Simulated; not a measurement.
This input is the reference run, KCl in the rock salt structure (space group Fm-3m, No. 225), computed with DFT with PBE, PAW potentials and a 420 eV plane-wave cutoff, scalar-relativistic without spin-orbit coupling:

Input:
```yaml
crystal:
  lattice:
    - [0, 3.1907179999, 3.1907179999]
    - [3.1907179999, 0, 3.1907179999]
    - [3.1907179999, 3.1907179999, 0]
  atoms:
    - { symbol: K, position: [0, 0, 0] }
    - { symbol: Cl, position: [0.5, 0.5, 0.5] }
basis: { ecutwfc: 420, ecutrho_ratio: 4, xc_grid: 2, fft_grid_basis: typed }
kpoints: { mp_grid: { grid: [9, 9, 9] } }
hamiltonian:
  xc: pbe
  dispersion: none
  pseudopotentials: { kind: paw }
scf: { occupations: { method: fermi_dirac, width: 0.05 }, convergence: { dr2_threshold: 0.0000000002 } }
output: { forces: true, stress: true }
checkpoint: { write: state.ck, write_every: 1000 }
```

Write the input for this change: uniaxial strain ε_zz = −3.00 %, all other strain components held at zero; the atoms relax in the strained cell.


Input:
```yaml
crystal:
  lattice:
    - [0, 3.1907179999, 3.0949964599]
    - [3.1907179999, 0, 3.0949964599]
    - [3.1907179999, 3.1907179999, 0]
  atoms:
    - { symbol: K, position: [0, 0, 0] }
    - { symbol: Cl, position: [0.5, 0.5, 0.5] }
basis: { ecutwfc: 420, ecutrho_ratio: 4, xc_grid: 2, fft_grid_basis: typed }
kpoints: { mp_grid: { grid: [9, 9, 9] } }
hamiltonian:
  xc: pbe
  dispersion: none
  pseudopotentials: { kind: paw }
scf: { occupations: { method: fermi_dirac, width: 0.05 }, convergence: { dr2_threshold: 0.0000000002 } }
relax: { f_tol: 0.005, max_steps: 50 }
output: { forces: true, stress: true }
checkpoint: { write: state.ck, write_every: 1000 }
```
This is the input that was run.

Stability against distortions was not tested.
